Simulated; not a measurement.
Input and output of a self-consistent single point for KTaO3 (Pm-3m, 5 atoms in the cell) (unnamed code)

Computed with PBEsol, PAW files made with PBE (plane waves; the unnamed code).

The input file:

Unnamed-code input:
```yaml
# KTaO3
crystal:
  lattice:
    - [3.994880, 0.000000, 0.000000]
    - [0.000000, 3.994880, 0.000000]
    - [0.000000, 0.000000, 3.994880]
  atoms:
    - { symbol: K, position: [0.500000, 0.500000, 0.500000] }
    - { symbol: Ta, position: [0.000000, 0.000000, 0.000000] }
    - { symbol: O, position: [0.000000, 0.500000, 0.000000] }
    - { symbol: O, position: [0.500000, 0.000000, 0.000000] }
    - { symbol: O, position: [0.000000, 0.000000, 0.500000] }
basis:
  ecutwfc: 420.0
kpoints:
  mp_grid: { grid: [6, 6, 6] }
hamiltonian:
  xc: pbesol
  pseudopotentials: { paw: { folder: ./paw }, kind: paw }
scf:
  occupations: { method: fixed }
output:
  forces: true
  eigenvalues: true
  stress: true
```

Output (repeated stretches shortened):

```
WARN dft: RAYON_NUM_THREADS=1 ignored (pool sized by the plan → 1); use --threads N
Pseudopotentials: kind: paw
Pseudopotential: K, paw, valence charge 9
Pseudopotential: Ta, paw, valence charge 13
Pseudopotential: O, paw, valence charge 6
Crystal: 5 atoms, lattice volume = 63.755 Å³
Basis set: ecut = 420 eV, 1237 PW (Γ), exchange–correlation on 54×54×54 points (8 copies of the dense FFT grid, shifted against one another)
Bands: 25, of which v1, the nominal top of the filled ones, is band 20 counted from 1 (19 counted from 0)
Symmetry: 48 space group operations
Space group: Pm-3m (ITA 221), of the structure as read, at distance tolerance 4.0e-5 Å
k-points: 20 of 216
PAW frozen core: K, regenerated for the run's functional, and the local potential with it
PAW frozen core: Ta, regenerated for the run's functional, and the local potential with it
PAW frozen core: O, regenerated for the run's functional, and the local potential with it
Initial density: superposition of atomic densities (chi_scale 0.1, normalization cell, long waves kept (reshape's long-wave potential 0.00 eV rms))
Initial wavefunctions: pseudopotential atomic-orbital guess
Eigensolver: davidson
Functional: x = pbesol(κ = 0.804, μ = 0.12345679012345678), c = pbesol(β = 0.046)
SCF iter   1: F=—  HF=-13012.491858 eV  |F-HF|=—  |Δ(HF+E_count)|=         —  Δρ=5.50e-2  dr2=1.73e0  ethr=3.10e-3  ⟨swp⟩=4.3  Hψ=2124  notcnv=0  defer=47
all-band conjugate gradients solve this SCF's bands
preconditioner: auto → Resta (q_TF=auto, 2.524 Å⁻¹)
SCF iter   2: F=—  HF=-13012.134732 eV  |F-HF|=—  |Δ(HF+E_count)|=   3.57e-1  Δρ=2.86e-2  dr2=4.86e-1  ethr=3.10e-3  ⟨swp⟩=2.0  Hψ=881  notcnv=0  defer=48
SCF iter   3: F=—  HF=-13012.027614 eV  |F-HF|=—  |Δ(HF+E_count)|=   1.07e-1  Δρ=5.18e-3  dr2=1.47e-2  ethr=1.21e-3  ⟨swp⟩=2.0  Hψ=855  notcnv=0  defer=47
SCF iter   4: F=—  HF=-13012.028946 eV  |F-HF|=—  |Δ(HF+E_count)|=   1.33e-3  Δρ=2.98e-3  dr2=4.91e-3  ethr=3.68e-5  ⟨swp⟩=2.2  Hψ=853  notcnv=0  defer=53
SCF iter   5: F=—  HF=-13012.028005 eV  |F-HF|=—  |Δ(HF+E_count)|=   9.41e-4  Δρ=8.38e-4  dr2=2.86e-4  ethr=1.23e-5  ⟨swp⟩=2.0  Hψ=807  notcnv=0  defer=53
SCF iter   6: F=—  HF=-13012.028082 eV  |F-HF|=—  |Δ(HF+E_count)|=   7.62e-5  Δρ=1.12e-4  dr2=5.42e-6  ethr=7.15e-7  ⟨swp⟩=2.0  Hψ=807  notcnv=0  defer=45
SCF iter   7: F=—  HF=-13012.027498 eV  |F-HF|=—  |Δ(HF+E_count)|=   5.84e-4  Δρ=2.25e-5  dr2=2.03e-7  ethr=1.35e-8  ⟨swp⟩=2.0  Hψ=855  notcnv=0  defer=32
SCF iter   8: F=-13012.027498 eV  HF=-13012.027498 eV  |F-HF|=7.39e-9  |Δ(HF+E_count)|=   3.04e-7  Δρ=3.31e-6  dr2=5.93e-9  ethr=2.50e-10  ⟨swp⟩=10.1  Hψ=2389  notcnv=0
SCF 1 converged in 8 iterations: F = -13012.027498 eV  dr2 = 5.93e-9
SCF converged after 8 iterations
Free energy (F): -13012.027498 eV
Harris-Foulkes:  -13012.027498 eV  (|F-HF|=7.39e-9)
Internal energy: -13012.027498 eV  (E = F + TS)
E sigma→0 (E₀):  -13012.027498 eV
Fermi energy:    8.519796 eV
--- Per-component energies (eV) ---
  E_band       = -261.082674
  E_kinetic    = 1146.951968
  E_local      = -2219.156573  (includes V_loc(G=0)·N_el)
  E_nonlocal   = 164.772829
  E_hartree    = 790.075493
  E_xc         = -663.927513
  E_vxc        = -668.953002  (∫ρ·V_xc dr)
  E_paw        = -9414.483336  (= ΣΔE_a)
  E_vpaw       = -264.851014  (= ΣTr[D̂ρ^β])
  E_aug_tail   = 0.002507  (compensation charges beyond the density's cutoff)
  E_ewald      = -2816.690334
  E_core_change = 0.427462  (= ΣΔE_core)
  E_smearing   = -0.000000  (= −TS)
  E_closure    = -0.000000  (closes the sum)
  Σ components = -13012.027498   (vs F -13012.027498, Δ=0.00e0)
--- Forces (eV/Å), atoms counted from 1 ---
  atom   1  K      0.00000000     0.00000000    -0.00000000
   [... zero for the other atoms too ...]
  max |Σ_I F_I| component: 3.58e-29 eV/Å
--- Stress (GPa, compression-positive) ---
       -1.609173      -0.000000      -0.000000
        0.000000      -1.609173       0.000000
        0.000000       0.000000      -1.609173
  P = ⅓ Tr σ = -1.6092 GPa (-16.092 kbar)
  The stress holds the Pulay correction. Without it, at fixed plane waves, as pw.x and ABINIT print it: P = -1.9593 GPa
--- Band table (eV; the first three rows and the last of 20) ---
  k-point 0: bands = ["-58.9288", "-25.4459", "-25.4459", "-25.4459", "-18.5906", "-8.9254", "-8.2105", "-8.2105", "-2.2182", "-2.2182", "-2.2182", "6.0900", "6.0900", "6.0900", "7.4532", "7.4532", "7.4532", "7.8894", "7.8894", "7.8894", "10.6475", [...]
  k-point 1: bands = ["-58.9288", "-25.4677", "-25.4449", "-25.4449", "-18.5835", "-8.8562", "-8.2046", "-8.0570", "-2.2082", "-2.2082", "-2.1816", "5.4173", "6.0578", "6.0578", "7.0514", "7.0514", "7.2139", "7.3285", "7.7769", "7.7769", "10.6861", [...]
  k-point 2: bands = ["-58.9288", "-25.5107", "-25.4431", "-25.4431", "-18.5692", "-8.8158", "-8.1928", "-7.5943", "-2.1883", "-2.1883", "-2.1076", "3.8584", "5.9916", "5.9916", "6.4320", "6.4320", "6.5696", "7.0963", "7.6945", "7.6945", "10.7660", [...]
  k-point 19: bands = ["-58.9286", "-25.5228", "-25.5228", "-25.5228", "-18.5314", "-7.2757", "-7.2757", "-7.2757", "-2.4880", "-2.4880", "-2.4880", "2.9621", "3.1462", "3.1462", "4.6050", "4.6050", "4.6050", "8.5198", "8.5198", "8.5198", "14.9632", [...]
```

The run converged in 8 iterations.

The starting cell comes from a database of computed structures (which also holds hypothetical and non-ambient phases and stackings), without a prior relaxation at this level. Spin-orbit coupling is off. The unnamed code's pressure includes its estimate of the finite-basis (Pulay) stress.
